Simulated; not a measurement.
A structure of fcc Pt (1 1 1) on corundum In2O3 (0 0 1) (film strained to the substrate, started from cuts of the bulks and a machine-learned relaxation; slabs In12O18 and Pt16, which can lie off the formulas) off equilibrium:

```
CELL_PARAMETERS angstrom
      5.57570     0.00000     0.00045
      2.78785     4.82870    -0.00384
      2.09276     1.18501    25.52494
ATOMIC_POSITIONS crystal
  In 0.64427 0.63402 0.11362
  In 0.96989 0.96153 0.13040
  In 0.32300 0.31503 0.05427
  In 0.28613 0.27732 0.20670
  O  0.92485 0.31805 0.17412
  O  0.68108 0.28956 0.07852
  O  0.63420 0.91669 0.17409
  O  0.96643 0.68236 0.07329
  O  0.32058 0.62468 0.17371
  O  0.29464 0.96750 0.07932
  In 0.92788 0.92051 0.30402
  In 0.25359 0.24765 0.33265
  In 0.61233 0.60293 0.23556
  In 0.56986 0.56468 0.40112
  O  0.20904 0.61022 0.36649
  O  0.97307 0.55752 0.27046
  O  0.91072 0.20340 0.36651
  O  0.27075 0.96444 0.27002
  O  0.61609 0.90558 0.36622
  O  0.56573 0.26263 0.27023
  In 0.21107 0.20357 0.50652
  In 0.53948 0.53696 0.52300
  In 0.89586 0.89105 0.43003
  In 0.85748 0.85355 0.58315
  O  0.49210 0.87858 0.56260
  O  0.25580 0.85448 0.46262
  O  0.20754 0.49466 0.55810
  O  0.54864 0.24862 0.46299
  O  0.88310 0.20449 0.55877
  O  0.85591 0.54557 0.46246
  Pt 0.07181 0.75355 0.68109
  Pt 0.07421 0.24832 0.68352
  Pt 0.57708 0.74351 0.68041
  Pt 0.56908 0.25005 0.68233
  Pt 0.71810 0.39430 0.77189
  Pt 0.71813 0.89457 0.77114
  Pt 0.21762 0.39562 0.77213
  Pt 0.21977 0.89346 0.77165
  Pt 0.36374 0.03856 0.86298
  Pt 0.36243 0.53951 0.86324
  Pt 0.86265 0.03929 0.86265
  Pt 0.86284 0.53961 0.86273
  Pt 0.00283 0.68793 0.95332
  Pt 0.00856 0.18401 0.95173
  Pt 0.50714 0.68336 0.95262
  Pt 0.50579 0.18603 0.95355
```

Level of theory: PBE (plane waves to 420 eV, PAW). Spin–orbit coupling is left out; the runs are not spin-polarised. Its k-point mesh 6×6×1, Fermi–Dirac width 0.05 eV.

### Question
What forces act on the atoms (eV/Å, in the order given), and what is the pressure?

### Answer
```tsv
atom	Fx	Fy	Fz
In1	-0.074	0.029	0.489
In2	0.052	0.072	0.565
In3	0.033	0.007	0.301
In4	-0.014	-0.003	0.494
O5	-0.091	-0.096	-0.335
O6	-0.326	0.064	-0.333
O7	0.111	-0.079	-0.294
O8	0.126	-0.357	-0.227
O9	-0.010	0.091	-0.263
O10	0.222	0.219	-0.389
In11	0.003	0.004	0.080
In12	0.003	-0.013	-0.072
In13	0.000	0.014	0.163
In14	-0.001	0.000	-0.168
O15	0.016	0.075	0.072
O16	-0.015	-0.067	-0.052
O17	-0.068	-0.055	0.043
O18	0.078	0.046	-0.046
O19	0.040	-0.054	0.064
O20	-0.057	0.054	-0.076
In21	-0.013	0.070	-0.598
In22	-0.062	-0.038	-0.475
In23	-0.005	-0.008	-0.503
In24	0.021	0.022	-0.315
O25	0.387	-0.112	0.186
O26	0.139	0.069	0.317
O27	-0.164	0.345	0.332
O28	-0.096	0.066	0.273
O29	-0.231	-0.278	0.343
O30	0.045	-0.138	0.351
Pt31	0.130	-0.202	-0.014
Pt32	-0.012	-0.051	-0.484
Pt33	-0.210	0.226	-0.283
Pt34	0.093	0.040	-0.342
Pt35	-0.010	0.077	0.475
Pt36	-0.051	-0.036	0.572
Pt37	0.034	-0.008	0.454
Pt38	0.026	-0.047	0.291
Pt39	0.024	-0.016	-0.369
Pt40	-0.044	0.039	-0.557
Pt41	-0.032	-0.030	-0.365
Pt42	0.024	0.034	-0.438
Pt43	0.041	0.044	0.453
Pt44	-0.121	-0.003	0.419
Pt45	0.015	0.100	0.289
Pt46	0.043	-0.115	-0.030
```

Pressure: -1.25 GPa.
